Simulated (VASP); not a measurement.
LiCl: stress against strain

LiCl (rock salt, Fm-3m, 16.975 Å³/atom and stress up to 0.09 GPa in the relaxed cell, cube axes along x, y and z) under a strain ε along a cube axis (axis z), the other axes held. PBE in VASP (plane waves, PAW), 600 eV, 10×10×10 Γ-centred mesh, Gaussian smearing 0.05 eV; ions are relaxed, or left where forces stay under 0.02 eV/Å, within the symmetry of each cell. Stress is positive for a compressed cell.

Here s stands for strain and y for stress zz.

| strain (%) | stress zz (GPa) |
|---|---|
| -1.50 | 0.97 |
| -1.00 | 0.66 |
| -0.50 | 0.37 |
| 0.00 | 0.09 |
| 0.50 | -0.17 |
| 1.00 | -0.41 |
| 1.50 | -0.63 |
| 3.00 | ? |

The 7 complete rows are fitted with a straight line, y against s. Means: s 0, y 0.126. About the means, the sum of products is -3.7400 and the sum of squares of s is 7.0000; the slope is their ratio. Least squares gives y = 0.126 - 0.5343·s. Residuals (row less fit): 0.043, 0.000, -0.023, -0.036, -0.029, -0.002, 0.045; standard error 0.036 (degrees of freedom: 5). The slope gives the elastic constant C11 = 53 ± 1 GPa (± standard error of the fit, which holds the terms cut off).

### Question
Estimate the missing y (s = 3.00); what did the run itself give?

### Answer
y = 0.126 - 0.5343 × 3.0 = -1.477 GPa. The calculation gives -1.23 GPa, 0.247 GPa above the prediction (11.2 % of the range of y in the table). The row lies outside the fitted rows, so this is an extrapolation. From the scatter of the fitted rows alone, a prediction at this place has a standard error of 0.056 GPa, so the miss is 4.4 times that.

A polynomial of degree 2 through the 12 other runs of the series gives -1.21 there, so most of the miss is curvature that the fit leaves out. Rows are the converged runs of the series near zero and its far end, less any whose ions stayed unrelaxed beside relaxed ones; series whose fitted rows scatter by over a few per cent of the range, as at a crossing or softening among them, aren't shown in this form. Most that stay on the fit to the last digits aren't either.
